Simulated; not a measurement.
# A computed series for WSi2: response to strain

Consider WSi2 (space group I4/mmm, No. 139; a = 3.229 Å, c = 7.870 Å; relaxed with 0.1 eV smearing). Axes: x, y, z lie along a, b, c of the conventional cell.

Strains are applied to the cell and any free atomic positions relax; under biaxial strain the out-of-plane vector relaxes too; under stress the whole cell relaxes.

Levels (PAW, earlier PAW set): PBE (420 eV, without spin-orbit coupling); r2SCAN (500 eV, without spin-orbit coupling).

The base cell above is that of PBE; each level relaxes its own structures.

Notes on the quantities. energy relative to the base: free energy F.

```json
[
 {"case": "biaxial strain −1.64 %, plane normal [001], relaxed out of plane", "energy relative to the base, PBE": "+12 meV/atom", "energy relative to the base, r2SCAN": "___"},
 {"case": "biaxial strain +0.53 %, plane normal [001], relaxed out of plane", "energy relative to the base, PBE": "+1.2 meV/atom", "energy relative to the base, r2SCAN": "___"},
 {"case": "uniaxial stress, 8 GPa compression along x", "energy relative to the base, PBE": "+7.0 meV/atom", "energy relative to the base, r2SCAN": "+6.3 meV/atom"},
 {"case": "uniaxial stress, 8 GPa tension along z", "energy relative to the base, PBE": "+6.2 meV/atom", "energy relative to the base, r2SCAN": "+5.4 meV/atom"},
 {"case": "uniaxial stress, 0.5 GPa compression along z", "energy relative to the base, PBE": "0.0 meV/atom", "energy relative to the base, r2SCAN": "0.0 meV/atom"}
]
```

Q: What belongs in the blanks?

A: 
- biaxial strain −1.64 %, plane normal [001], relaxed out of plane, energy relative to the base, r2SCAN: +12 meV/atom
- biaxial strain +0.53 %, plane normal [001], relaxed out of plane, energy relative to the base, r2SCAN: +1.2 meV/atom

The two levels differ by at most about 0.9 meV/atom. They put the cases in the same order.

Beyond what the load breaks, stability against distortions was not tested. The final runs are not spin-polarised.
